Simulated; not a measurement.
Start of a relaxation of Ti(Si,Ge)2 alloy cell Ti4GeSi7 (TiSi2 (C54) type start), prepared with a machine-learned potential:

```
CELL_PARAMETERS angstrom
     -4.88086     4.07560    -4.33656
      4.88086     4.07560     4.33656
      4.88728     4.07560    -4.34381
ATOMIC_POSITIONS crystal
  Ti 0.74654 0.99654 0.25000
  Ti 0.99919 0.50144 0.49728
  Ti 0.25161 0.00161 0.75000
  Ti 0.49873 0.49647 0.00272
  Ti 0.87317 0.49993 0.12536
  Ti 0.12529 0.99852 0.37464
  Ti 0.37366 0.49809 0.62416
  Ti 0.62225 0.99782 0.87584
  Si 0.08830 0.33830 0.25000
  Si 0.33974 0.83987 0.50550
  Si 0.59052 0.34052 0.75000
  Si 0.84537 0.84524 0.99450
  Si 0.40725 0.65725 0.25000
  Si 0.65802 0.16720 0.49906
  Si 0.91137 0.66137 0.75000
  Si 0.16627 0.15708 0.00094
  Si 0.78217 0.65673 0.37046
  Si 0.04632 0.16836 0.61522
  Si 0.28358 0.66155 0.88478
  Si 0.52719 0.15263 0.12954
  Si 0.46286 0.33900 0.37384
  Ge 0.71805 0.84452 0.62520
  Ge 0.96972 0.34325 0.87480
  Si 0.21284 0.83670 0.12616
```

Computed with PBE (plane waves to 420 eV, PAW). Scalar-relativistic, without spin–orbit coupling; the runs are not spin-polarised. Its k-point mesh 5×5×5, Fermi–Dirac width 0.05 eV.

Held fixed: nothing of the cell; free forces relaxed under 0.03 eV/Å.

What does it relax into, and how much energy is released?

The energy falls by 0.292 eV, and the end has space group C2, which the start had and the run cannot lower.

```
CELL_PARAMETERS angstrom
     -4.83703     4.15892    -4.30302
      4.83703     4.15892     4.30302
      4.83360     4.15892    -4.29918
ATOMIC_POSITIONS crystal
  Ti 0.74805 0.99805 0.25000
  Ti 0.00031 0.50066 0.49763
  Ti 0.25039 0.00039 0.75000
  Ti 0.49829 0.49795 0.00237
  Ti 0.87425 0.50072 0.12583
  Ti 0.12655 0.00008 0.37417
  Ti 0.37571 0.49913 0.62412
  Ti 0.62325 0.99983 0.87588
  Si 0.08613 0.33613 0.25000
  Si 0.33694 0.83628 0.50164
  Si 0.58850 0.33850 0.75000
  Si 0.83792 0.83857 0.99836
  Si 0.41270 0.66270 0.25000
  Si 0.66091 0.16839 0.49979
  Si 0.91606 0.66606 0.75000
  Si 0.16818 0.16070 0.00021
  Si 0.78825 0.66181 0.37166
  Si 0.04264 0.16603 0.62126
  Si 0.28729 0.66390 0.87874
  Si 0.53347 0.15991 0.12834
  Si 0.46101 0.33726 0.37506
  Ge 0.70983 0.83610 0.62496
  Ge 0.96106 0.33479 0.87504
  Si 0.21232 0.83607 0.12494
```
